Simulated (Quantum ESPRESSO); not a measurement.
**Zone-centre phonon calculation of Mg₃Zr (Fm-3m, 4 atoms in the cell) at several settings**

```yaml
crystal:
  lattice:
    - [-3.52558, 0.00000, 3.52558]
    - [0.00000, 3.52558, 3.52558]
    - [-3.52558, 3.52558, 0.00000]
  atoms:
    - { symbol: Mg, position: [0.00000, 0.00000, 0.00000] }
    - { symbol: Mg, position: [0.25000, 0.25000, 0.25000] }
    - { symbol: Mg, position: [0.75000, 0.75000, 0.75000] }
    - { symbol: Zr, position: [0.50000, 0.50000, 0.50000] }
```

Base: PBEsol, SSSP 1.1.2 efficiency (PBE) pseudopotentials run with Quantum ESPRESSO 7.5. Its settings: ecutwfc = 40 Ry; ecutrho = 320 Ry; occupations = smearing; smearing = fermi-dirac; degauss = 0.0036749 Ry; input_dft = pbesol; potentials = {Mg: Mg.pbe-n-kjpaw_psl.0.3.0.UPF, Zr: Zr_pbe_v1.uspp.F.UPF}; K_POINTS = automatic 8 8 8 0 0 0; conv_thr = 1e-10 Ry; mixing_beta = 0.3. Starting volume 21.91 Å³ per atom.

Each line gives the change from the base single point and the result:

- input_dft: pbesol → default; pseudopotentials: {Mg: Mg.pbe-n-kjpaw_psl.0.3.0.UPF, Zr: Zr_pbe_v1.uspp.F.UPF} → {Mg: mg_lda_v1.4.uspp.F.UPF, Zr: zr_lda_v1.uspp.F.UPF}; K_POINTS: automatic 8 8 8 0 0 0 → automatic 5 5 5 0 0 0; ph.x.tr2_ph: default → 1e-14; ph.x.fildyn: default → dyn.G; dynmat.x.fildyn: default → dyn.G; dynmat.x.asr: default → simple [DFT, LDA (PZ), plane waves, GBRV 1.5 ultrasoft (LDA) pseudopotentials]: pressure -3.30 GPa; zone-centre frequencies (cm⁻¹; negative means imaginary) 0, 0, 0, 167, 167, 167, 216, 216, 216, 262, 262, 262.
- input_dft: pbesol → default; conv_thr: 1e-10 Ry → 7.3e-06 Ry; pseudopotentials: {Mg: Mg.pbe-n-kjpaw_psl.0.3.0.UPF, Zr: Zr_pbe_v1.uspp.F.UPF} → {Mg: mg_lda_v1.4.uspp.F.UPF, Zr: zr_lda_v1.uspp.F.UPF}; ph.x.tr2_ph: default → 1e-14; ph.x.fildyn: default → dyn.G; dynmat.x.fildyn: default → dyn.G; dynmat.x.asr: default → simple [DFT, LDA (PZ), plane waves, GBRV 1.5 ultrasoft (LDA) pseudopotentials]: zone-centre frequencies (cm⁻¹; negative means imaginary) 0, 0, 0, 166, 166, 166, 217, 217, 217, 261, 261, 261.
- ecutwfc: 40 Ry → 28 Ry; ecutrho: 320 Ry → 224 Ry; input_dft: pbesol → default; pseudopotentials: {Mg: Mg.pbe-n-kjpaw_psl.0.3.0.UPF, Zr: Zr_pbe_v1.uspp.F.UPF} → {Mg: mg_lda_v1.4.uspp.F.UPF, Zr: zr_lda_v1.uspp.F.UPF}; ph.x.tr2_ph: default → 1e-14; ph.x.fildyn: default → dyn.G; dynmat.x.fildyn: default → dyn.G; dynmat.x.asr: default → simple [DFT, LDA (PZ), plane waves, GBRV 1.5 ultrasoft (LDA) pseudopotentials]: pressure -17.06 GPa (mostly Pulay stress from the low cutoff, not a real tension of the cell); zone-centre frequencies (cm⁻¹; negative means imaginary) 0, 0, 0, 167, 167, 167, 218, 218, 218, 262, 262, 262.

The starting cell comes from a database of computed structures (which also holds hypothetical and non-ambient phases and stackings), without a prior relaxation at this level.

Frequencies belong to this unrelaxed cell. It is a metal, so there is no LO-TO splitting to add.
